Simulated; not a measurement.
Terminations of the (0001) surface of 4H silicon carbide (Si plane on top), measured from the surface 'H on every top atom'. Atoms come from or go to: Ag: fcc Ag, Al: fcc Al, As: rhombohedral As, Au: fcc Au, Ga: alpha gallium, H: ½ H2(g), I: ½ I2(g), In: tetragonal indium, O: ½ O2(g), Sb: rhombohedral Sb, Si: silicon, Sn: beta tin. ΔE is the energy of forming the row's surface from that one (negative: more stable at these reservoirs); the vacuum level's shift is aligned on the shared bottom. No zero-point or thermal terms. These are constructed structures in small cells; real faces may alloy, dewet or reconstruct in larger ones, and not all known structures of the face are among them. Slabs of about 10 Å, Fermi-Dirac smearing of 0.025 eV. Bottom of the slabs: H caps. Relaxed from the named starts with such symmetry as they have, on meshes of like density; energies extrapolated to zero smearing; spin only where a row says so; no spin-orbit coupling, no U. Brackets mark spin-polarised runs, whose order is one that fits the cell. Where a second, spin-polarised start was run, the lower counts. A dash marks a value that is undefined for that row (no clear gap, or no work function of a gapped slab) or was not read reliably on its mesh.

Computed with PBE (plane waves to 420 eV, PAW).

| surface | atoms added per 1x1 | ΔE per 1x1 (eV) | slab gap (eV) | shift of the vacuum level (eV) | work function (eV) |
|---|---|---|---|---|---|
| 2x2 Si adatom at H3 | -1 H, +0.25 Si | 1.23 | – | 0.92 | – |
| 2x2 Si vacancy | -1 H, -0.25 Si | 2.11 | – | -0.99 | – |
| full Sb adlayer on top sites | -1 H, +1 Sb | 0.44 | – | -0.40 | – |
| (√3x√3)R30° Au adatom at T4 | +0.333 Au, -1 H | 1.40 | – | -0.22 | 4.52 |
| (√3x√3)R30° Sn adatom at H3 [spin, 1.0 μB a cell] | -1 H, +0.333 Sn | 1.09 | – | -0.52 | – |
| (√3x√3)R30° In adatom at H3 | -1 H, +0.333 In | 1.16 | 0.78 | -1.36 | – |
| full As adlayer on top sites [spin start, no net moment] | +1 As, -1 H | 0.32 | – | -0.05 | – |
| (√3x√3)R30° Ag adatom at T4 | +0.333 Ag, -1 H | ? | – | -0.80 | 4.09 |
| (√3x√3)R30° Ga adatom at T4 | +0.333 Ga, -1 H | 0.96 | 1.65 | -0.81 | – |
| I on every top atom | -1 H, +1 I | 1.69 | – | -1.24 | 2.14 |
| (√3x√3)R30° Al adatom at H3 | +0.333 Al, -1 H | 1.25 | ? | -1.27 | – |
| OH on every top atom | +1 O | -3.33 | – | -0.43 | – |

**Question.** Some entries are withheld; supply them.

**Answer.** 
- (√3x√3)R30° Ag adatom at T4, ΔE per 1x1 (eV): 1.56
- (√3x√3)R30° Al adatom at H3, slab gap (eV): 1.33
